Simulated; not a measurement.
Start from ZnO in the wurtzite structure (space group P6_3mc, No. 186).

```xyz
4
Lattice="3.2795 0.0000 0.0000 -1.6397 2.8401 0.0000 0.0000 0.0000 5.2937" Properties=species:S:1:pos:R:3 pbc="T T T"
Zn     0.0000     1.8934     0.0077
Zn     1.6397     0.9467     2.6546
O      0.0000     1.8934     2.0145
O      1.6397     0.9467     4.6613
```

Cartesian axes are those of the cell as printed.

Method: PBE, spin-orbit coupling left out.

Base values:

```
Quantity                             Result
---------------------  --------------------
Valence-band top at Γ  0.00, 0.00, -0.08 eV
Gap character                   direct at Γ
Pressure                           0.00 GPa
Electron mass                0.14 mₑ (at Γ)
```

The change: the cell is compressed by 1.20 % along x with no lateral relaxation; the atoms relax in the strained cell.

What happens to the valence-band top at Γ?

The valence-band top at Γ (three highest levels, from the VBM) changes from 0.00, 0.00, -0.08 eV to 0.00, -0.03, -0.10 eV.

Estimate the effect on the gap character.

The gap character stays direct at Γ.

What happens to the pressure?

The pressure (mean of the normal stresses, compression positive) goes from zero to 1.59 GPa.

What does the calculation give for the electron mass after the change?

The electron mass stays 0.14 mₑ (at Γ).

Effective masses come from finite differences of ±0.01 Å⁻¹. No phonon test of stability was made. k-point labels follow each cell's own Brillouin zone.
